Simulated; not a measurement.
The reference is a 27-atom supercell of ZrS2 in the CdI2 type structure (space group P-3m1, No. 164; a = 3.578 Å, c = 5.540 Å; layered, stacked along the Cartesian z axis) at its relaxed geometry.

Calculations: PBEsol-D3(BJ) (PAW, no spin-orbit coupling).

Before the change:

* **Gap of the supercell**: 0.29 eV

Perturbation: one S atom is added in an open site, starting 2.44 Å from the nearest host atom, atoms relaxed at fixed cell, starting from a slightly rattled geometry.

### Question
What does the calculation give for the gap of the supercell after the change?

### Answer
The gap of the supercell shrinks by 0.13 eV (0.29 eV → 0.16 eV).

### Question
What does the calculation give for the final site of the added atom after the change?

### Answer
The final site of the added atom amounts to 1 S at 2.05 Å and 2 Zr at 2.39–2.70 Å.

The cell is small, so the values are those of an ordered compound at a high defect concentration; dilute-limit values will differ. Seeded moments were not kept for S interstitial (started 2.44 Å from the nearest host atom). The defect cell is spin-polarised and ends with 0.0 μB. A zero or small gap of ZrS2 can be the functional's error rather than a property of the material.
